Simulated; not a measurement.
Step 5 of a relaxation of a melt-quenched model of amorphous Si24O54 on polar orthorhombic HfO2 (001). It is a model cell: composition and starting density were chosen by hand.

```xyz
190
Lattice="10.5877 0.0000 0.0000 0.0000 10.1382 0.0000 0.0000 0.0000 24.8348" Properties=species:S:1:pos:R:3 pbc="T T T"
Hf     3.0646     3.6305     0.2240
Hf     0.2790     1.6366    24.7213
Hf     2.7566     8.8955     0.1280
Hf    10.5886     6.1687     0.4021
Hf     7.9303     3.9009     0.4224
Hf     5.4197     1.3253     0.2228
Hf     8.1425     8.7699     0.3197
Hf     5.5854     6.5043     0.2513
Hf     5.0926     3.6219     2.8070
Hf     2.3897     1.2984     2.7730
Hf     5.0480     8.8093     2.7507
Hf     2.4634     6.4510     2.6920
Hf    10.3778     3.6037     2.6959
Hf     7.7479     1.3331     2.7609
Hf    10.4349     8.8315     2.8042
Hf     7.7699     6.4699     2.8510
Hf     2.8261     3.7284     5.3090
Hf     0.1781     1.3582     5.3057
Hf     2.8365     8.7805     5.2993
Hf     0.1928     6.3928     5.2848
Hf     8.1479     3.7165     5.3015
Hf     5.4762     1.3436     5.3222
Hf     8.1234     8.7855     5.3467
Hf     5.4570     6.4256     5.3276
Hf     5.1349     3.7220     7.8615
Hf     2.4592     1.3293     7.8497
Hf     5.1269     8.8006     7.8892
Hf     2.4817     6.4158     7.8469
Hf    10.4224     3.7348     7.8603
Hf     7.7619     1.3331     7.8697
Hf    10.4184     8.7910     7.8616
Hf     7.7755     6.3982     7.8668
Hf     2.7848     3.6951    10.4168
Hf     0.1205     1.3737    10.3407
Hf     2.7883     8.8067    10.4664
Hf     0.1841     6.4481    10.3038
Hf     8.0971     3.7134    10.4998
Hf     5.4881     1.3823    10.3219
Hf     8.0930     8.7596    10.4988
Hf     5.4925     6.4344    10.3423
O      1.3969     2.7551     1.3127
O      3.9431     2.2328     1.5869
O      1.3184     7.7538     1.3176
O      4.0468     7.4016     1.3130
O      6.6065     2.6868     1.5304
O      9.2547     2.2899     1.3539
O      6.6388     7.8671     1.5399
O      9.3106     7.4094     1.5636
O      3.4720     4.7605     1.9862
O      0.6070     0.4375     2.2222
O      3.2087     9.6679     2.2098
O      0.6791     5.4049     2.2100
O      8.6193     4.6827     2.3178
O      5.9441     0.3809     2.1930
O      8.6026     9.7277     2.1249
O      6.1848     5.2410     1.7017
O      1.2407     2.7480     3.9852
O      3.8805     2.3385     4.0558
O      1.2660     7.8113     3.9797
O      3.8804     7.3770     3.9761
O      6.5481     2.7384     4.0592
O      9.1911     2.3032     4.0018
O      6.5025     7.7940     4.0512
O      9.1864     7.3956     4.0743
O      4.6154     4.7274     4.5404
O      1.9696     0.3887     4.6925
O      4.6022     9.7609     4.6387
O      1.9936     5.4466     4.5811
O      9.9240     4.6611     4.6587
O      7.2718     0.3677     4.6514
O      9.9071     9.7530     4.6597
O      7.2163     5.4282     4.6183
O      1.4262     2.7427     6.5747
O      4.0868     2.3611     6.5831
O      1.4292     7.8043     6.5721
O      4.0812     7.4361     6.5786
O      6.7288     2.7378     6.6034
O      9.3749     2.3438     6.5900
O      6.7214     7.8041     6.6190
O      9.3855     7.4065     6.5924
O      3.3858     4.7385     7.1136
O      0.6747     0.3697     7.1473
O      3.3652     9.7797     7.1692
O      0.7046     5.4253     7.1151
O      8.6577     4.7151     7.1517
O      5.9790     0.3622     7.1453
O      8.6560     9.7785     7.1703
O      5.9867     5.4302     7.1327
O      1.2099     2.7198     9.1255
O      3.8950     2.2993     9.1133
O      1.2362     7.8080     9.1313
O      3.9009     7.3698     9.1494
O      6.5152     2.7260     9.1378
O      9.1820     2.2965     9.1656
O      6.5215     7.7885     9.1652
O      9.2042     7.3551     9.1276
O      4.5719     4.6698     9.7811
O      1.8518     0.2419     9.5812
O      4.5648     9.7395     9.8142
O      1.8665     5.3027     9.5296
O      9.8771     4.6634     9.7881
O      7.1500     0.2158     9.5650
O      9.8598     9.7213     9.8054
O      7.1643     5.2860     9.5803
O      1.6360     2.1841    11.5764
O      4.1394     2.0650    11.6984
O      1.7152     7.2463    11.6131
O      4.2269     7.0818    11.7884
O      6.9847     2.1627    11.5990
O      9.4715     1.9749    11.8618
O      7.0190     7.1964    11.6609
O      9.5202     7.1426    11.7273
Si     4.0575     1.5212    20.1880
Si     8.2432     6.4197    12.5252
Si     6.3946     0.9204    14.9589
Si     3.8511     2.6405    14.8373
Si     2.9307     5.6024    15.3212
Si     8.5071     7.3646    15.6477
Si     2.8122     5.9984    23.3241
Si     8.1389     7.7319    20.1727
Si     7.8119     6.7003    23.1350
Si     7.5918     3.2045    19.7099
Si     2.8813     6.3928    12.4433
Si     6.8693     0.3936    20.5855
Si    10.0456     2.2959    21.2528
Si     8.1874     1.0420    23.4392
Si     3.1703     6.5772    18.1175
Si     5.1339     2.4571    17.1648
Si     8.1032     1.3215    12.5614
Si     8.4730     5.4463    17.8766
Si     0.1626     9.5390    20.0391
Si     0.4913     6.0622    16.8818
Si     2.3759     9.2123    19.3225
Si     5.0560     4.2603    18.9603
Si     2.8168     1.3760    12.4200
Si     2.1349     3.3909    21.9738
O      0.7954     3.2078    21.0776
O      3.7005     2.2119    16.4419
O      9.2115     7.2210    23.8634
O      7.9972     3.9426    18.3433
O      7.8340     6.8533    21.5405
O      4.5475     2.5547    18.9215
O      1.5371     0.2038    24.4830
O      2.7217     1.8356    13.9777
O      1.7606     5.4351    24.4691
O      1.8143     2.8551    23.5035
O      7.2670     1.6014    19.5338
O      7.5690     2.5073    23.8585
O      9.6088     8.4272    20.3010
O      2.7420     4.8152    12.0690
O      7.7799     0.5459    21.9232
O      8.0936     6.6092    19.0176
O      2.5608     4.9986    22.0246
O      9.3673     0.1178    24.2852
O      7.8222     1.5426    14.1334
O      7.8537     5.9876    16.4991
O      6.2011     4.0884    20.1237
O      3.9631     5.4504    19.1072
O      3.6957     4.2664    14.8239
O      5.3511     2.2389    14.4148
O      2.7381     9.9181    12.1471
O     10.2114     0.9051    20.3988
O      9.8334     1.9371    22.8473
O      4.2019     5.4494    24.0260
O      3.1969     0.4772    19.3355
O      3.3151     2.5365    21.2072
O      8.1508     4.8321    12.1297
O      0.9169     9.4700    18.5476
O      7.0699     8.9959    20.0279
O      8.7950     3.2523    20.8082
O      2.7325     7.5985    23.3261
O      3.4188     8.0531    18.8229
O      8.0424     9.8818    12.1174
O      8.3670     6.6858    14.0817
O      5.2842     0.7278    20.9029
O      1.4311     5.2073    15.8345
O      5.4841     4.0675    17.3958
O      7.2250     5.3406    23.8603
O      4.3925     9.8665    24.5778
O     10.0695     5.1506    17.7692
O      4.5563     2.8050    24.0722
O     10.2116     7.1733    16.0870
O      3.7029     6.3648    16.5840
O      7.0131     0.1878    24.3783
O      9.8260     4.4314    24.7625
O      6.3316     1.5173    16.7038
O      2.8460     6.6300    14.0522
O      6.7041     7.7502    23.7933
O      1.5918     9.0924    20.8030
O      1.5543     6.5065    18.0860
```

Computed with PBE, scalar-relativistic without spin-orbit coupling (plane waves to 420 eV, PAW). Sampling: the zone centre alone; Fermi-Dirac width 0.05 eV; no spin polarisation.

List the forces that the calculation returns.


```csv
atom,Fx,Fy,Fz
Hf1,-0.01,-0.01,-0.02
Hf2,0.00,-0.02,-0.09
Hf3,-0.06,-0.06,-0.01
Hf4,0.04,0.08,0.02
Hf5,-0.03,0.07,-0.07
Hf6,0.07,0.05,-0.03
Hf7,0.10,-0.08,0.10
Hf8,-0.04,-0.05,0.11
Hf9,0.00,0.01,0.04
Hf10,0.03,0.04,0.05
Hf11,0.00,0.05,0.08
Hf12,0.01,0.03,0.00
Hf13,0.01,-0.01,0.03
Hf14,0.00,-0.01,0.05
Hf15,0.02,0.04,-0.04
Hf16,-0.02,0.03,0.11
Hf17,0.02,0.02,0.01
Hf18,0.00,0.02,0.03
Hf19,0.02,0.00,0.04
Hf20,0.04,-0.02,0.04
Hf21,-0.02,-0.02,0.04
Hf22,0.04,0.01,0.04
Hf23,0.01,0.04,0.08
Hf24,-0.01,-0.01,0.02
Hf25,0.00,0.01,0.04
Hf26,0.01,-0.01,0.03
Hf27,-0.01,0.01,0.05
Hf28,0.01,-0.01,0.03
Hf29,0.00,0.03,0.04
Hf30,-0.01,-0.02,0.01
Hf31,-0.02,0.01,0.04
Hf32,-0.01,-0.01,0.01
Hf33,0.01,0.01,0.04
Hf34,0.00,-0.03,0.05
Hf35,0.01,-0.01,0.05
Hf36,-0.01,-0.01,0.07
Hf37,-0.02,0.01,0.08
Hf38,0.00,0.00,0.04
Hf39,0.02,-0.03,0.07
Hf40,0.03,-0.02,0.07
O41,-0.04,-0.02,-0.05
O42,0.03,0.01,-0.05
O43,0.03,-0.04,0.02
O44,0.06,-0.05,-0.06
O45,0.03,-0.02,0.00
O46,0.03,0.10,-0.01
O47,0.05,-0.11,-0.01
O48,0.01,-0.12,-0.07
O49,0.02,0.02,-0.04
O50,-0.01,-0.01,-0.03
O51,0.04,-0.02,0.00
O52,0.00,0.00,-0.03
O53,-0.01,0.01,-0.03
O54,0.00,-0.03,-0.01
O55,-0.10,0.04,-0.03
O56,-0.02,0.05,-0.11
O57,-0.02,-0.02,-0.01
O58,-0.01,0.01,0.00
O59,-0.01,-0.03,0.02
O60,-0.04,0.02,0.01
O61,0.01,-0.02,0.02
O62,-0.01,0.00,0.00
O63,-0.01,0.00,-0.02
O64,-0.08,-0.03,-0.04
O65,0.01,0.00,0.00
O66,-0.03,0.01,-0.03
O67,0.01,-0.03,-0.03
O68,-0.01,0.01,0.00
O69,-0.02,0.01,0.00
O70,-0.02,-0.02,0.01
O71,0.01,0.00,-0.02
O72,0.05,0.01,-0.05
O73,0.02,-0.01,-0.05
O74,0.01,0.00,-0.02
O75,0.02,0.00,-0.02
O76,0.00,0.01,-0.03
O77,0.01,-0.02,-0.02
O78,0.00,0.02,-0.03
O79,0.01,0.01,-0.03
O80,0.01,0.01,-0.02
O81,0.00,0.01,-0.02
O82,-0.01,0.00,-0.04
O83,0.00,-0.01,-0.03
O84,-0.01,0.00,-0.03
O85,0.02,-0.01,-0.03
O86,-0.02,0.01,-0.04
O87,0.00,-0.02,-0.04
O88,-0.02,0.00,-0.01
O89,-0.01,0.00,-0.03
O90,-0.01,0.01,-0.01
O91,0.01,0.00,0.00
O92,-0.03,0.01,-0.01
O93,0.02,0.01,-0.01
O94,-0.01,0.01,0.01
O95,0.01,0.01,0.03
O96,-0.01,0.00,0.01
O97,0.01,0.00,-0.02
O98,-0.01,0.03,-0.04
O99,0.01,-0.01,-0.03
O100,0.01,0.02,-0.02
O101,0.01,-0.01,-0.03
O102,-0.02,0.05,-0.04
O103,0.04,0.02,-0.02
O104,0.00,0.04,-0.01
O105,-0.01,0.00,-0.01
O106,-0.01,-0.02,-0.02
O107,-0.02,0.00,-0.02
O108,-0.02,0.00,-0.02
O109,-0.02,0.00,-0.03
O110,0.06,0.00,-0.06
O111,-0.06,-0.02,-0.06
O112,0.01,0.00,-0.09
Si113,0.00,0.05,-0.01
Si114,0.02,-0.01,0.01
Si115,-0.10,-0.04,-0.11
Si116,0.03,0.00,0.08
Si117,-0.02,0.00,0.03
Si118,0.00,0.10,0.10
Si119,-0.12,-0.07,-0.15
Si120,0.04,-0.04,-0.10
Si121,-0.01,0.02,-0.07
Si122,0.03,0.06,-0.02
Si123,0.02,-0.05,0.08
Si124,-0.01,0.06,-0.11
Si125,0.00,-0.01,0.06
Si126,0.36,0.27,-0.23
Si127,0.03,0.02,0.00
Si128,0.09,-0.09,-0.07
Si129,-0.07,-0.02,0.03
Si130,-0.01,0.08,-0.15
Si131,0.00,-0.02,-0.02
Si132,-0.11,0.04,-0.06
Si133,0.01,-0.06,-0.08
Si134,-0.04,-0.06,-0.05
Si135,0.02,0.04,0.05
Si136,0.04,0.10,-0.09
O137,-0.04,0.00,0.01
O138,-0.05,0.06,0.00
O139,-0.06,0.03,-0.02
O140,0.01,-0.02,0.06
O141,0.05,-0.01,-0.01
O142,-0.06,0.07,0.08
O143,-0.01,0.07,-0.02
O144,0.01,-0.02,-0.01
O145,0.01,0.01,0.05
O146,-0.06,-0.03,0.02
O147,-0.01,-0.06,0.00
O148,-0.07,-0.18,-0.05
O149,-0.03,0.00,-0.02
O150,0.00,0.03,-0.01
O151,-0.05,-0.09,0.15
O152,-0.01,0.00,0.08
O153,-0.03,-0.01,0.04
O154,-0.07,0.07,0.02
O155,0.03,0.02,0.04
O156,0.01,-0.09,0.04
O157,0.03,0.04,0.01
O158,0.02,0.00,-0.02
O159,-0.06,-0.02,-0.12
O160,0.06,0.04,-0.07
O161,0.00,0.01,-0.01
O162,0.01,0.01,0.01
O163,-0.18,-0.13,0.12
O164,0.12,0.02,0.05
O165,0.05,0.00,0.03
O166,0.04,-0.12,0.07
O167,0.01,-0.01,-0.05
O168,0.00,0.01,0.02
O169,-0.02,0.04,0.04
O170,-0.09,-0.01,-0.01
O171,0.05,0.04,0.08
O172,-0.03,0.02,0.02
O173,0.00,-0.01,-0.04
O174,-0.04,-0.05,0.02
O175,0.02,0.00,0.03
O176,0.00,-0.03,0.01
O177,-0.05,0.05,0.05
O178,0.03,0.03,0.16
O179,0.05,0.01,0.04
O180,0.05,-0.06,0.06
O181,-0.05,-0.02,-0.03
O182,0.07,0.00,-0.01
O183,0.02,0.02,0.03
O184,-0.02,0.01,0.00
O185,-0.09,-0.02,0.04
O186,0.05,-0.02,0.11
O187,0.02,-0.01,-0.04
O188,0.02,-0.04,0.04
O189,0.00,0.00,0.04
O190,0.02,-0.01,0.03
```
(forces in eV/Å)
